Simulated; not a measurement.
```
CELL_PARAMETERS angstrom
      4.38280     0.00000     0.00000
     -2.19140     3.79562     0.00000
      0.00000     0.00000    27.75210
ATOMIC_POSITIONS crystal
  Cd 0.33333 0.66667 0.00014
  S  0.33333 0.66667 0.09289
  Cd 0.66667 0.33333 0.11875
  S  0.66667 0.33333 0.21154
  Cd 0.33333 0.66667 0.23725
  S  0.33333 0.66667 0.33006
  Cd 0.66667 0.33333 0.35582
  Se 0.66667 0.33333 0.45285
  Cd 0.33333 0.66667 0.48471
  Se 0.33333 0.66667 0.58161
  Cd 0.66667 0.33333 0.61358
  Se 0.66667 0.33333 0.71046
  Cd 0.33333 0.66667 0.74243
  Se 0.33333 0.66667 0.83930
  Cd 0.66667 0.33333 0.87128
  Se 0.66667 0.33333 0.96816
```

These are PBE (plane waves to 420 eV, PAW) values and carry that method's errors. No spin–orbit coupling; PBE gaps are too small against experiment. Its k-point mesh 6×6×1, Fermi–Dirac width 0.01 eV.

### Question
This cell holds two materials in layers. Name them, and give its gap.

### Answer
A (0001) superlattice of 3 layers of CdS and 5 of CdSe (both in the wurtzite type), in-plane lattice that of CdSe; the cell holds Cd8S3Se5.
```
Item                                                                                   Result
----------------------------------------------------------------------  ---------------------
strain of bulk CdS held on this lattice, in plane and along the normal  +4.44 %, then -3.81 %
PBE gap of the superlattice over the mesh and listed points off it                    0.59 eV
```
